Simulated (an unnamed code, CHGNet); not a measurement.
**How the lattice constant a of B2O3 (P3₁21, No. 152) moves with the method**

No measured value is used here.

| level (code) | value (Å) |
|---|---|
| CHGNet-r²SCAN | 4.364 |
| LDA (unnamed code) | 4.290 |
| PBE (unnamed code) | 4.405 |
| PBE-D3(BJ) (unnamed code) | 4.366 |
| PBE-D4 (unnamed code) | 4.364 |
| r²SCAN-D4 (unnamed code) | 4.331 |
| r²SCAN+rVV10 (unnamed code) | 4.324 |

The unnamed code's density-functional and Hartree–Fock values are scalar-relativistic unless marked +SOC, with PAW data made under PBE.

Machine-learned potentials (CHGNet-r²SCAN) are trained on DFT data: a solid inside that data is no test of them.

The unnamed code is a program for electronic structure.
